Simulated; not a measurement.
## What Si on a C site (antisite), symmetric start does to SiC

Start from an 8-atom supercell of SiC in the wurtzite structure (space group P6_3mc, No. 186; a = 3.076 Å, c = 5.048 Å) at its relaxed geometry.

The change: a neutral Si on a C site (antisite), symmetric start, atoms relaxed at fixed cell.

All numbers come from PBEsol, no spin-orbit coupling. Settings: 5×8×5 k-points, 0.01 eV Fermi–Dirac smearing.

```csv
quantity,base,changed,shift
pressure,0.0 GPa,39.7 GPa,+39.7 GPa
energy gained by relaxation,–,4.20 eV,–
largest displacement of a host atom from its site in the perfect cell,–,0.42 Å,–
shift of the substituted atom off its lattice site,–,0.15 Å,–
```

Cost of the whole job for the changed cell (relaxation, final SCF and bands): roughly 3 core-minutes.

Other magnetic orders, which the real material may have, were not ruled out. The cell is small, so the values are those of an ordered compound at a high defect concentration; dilute-limit values will differ. The mesh was chosen for an insulator and is coarse for the gapless case. The defect started on the symmetric site and kept its symmetry, so it may sit on a saddle. Starting moments died away, wholly or in part, for Si on a C site (antisite); another magnetic solution may exist. The defect cell is spin-polarised and ends with 0.0 μB.
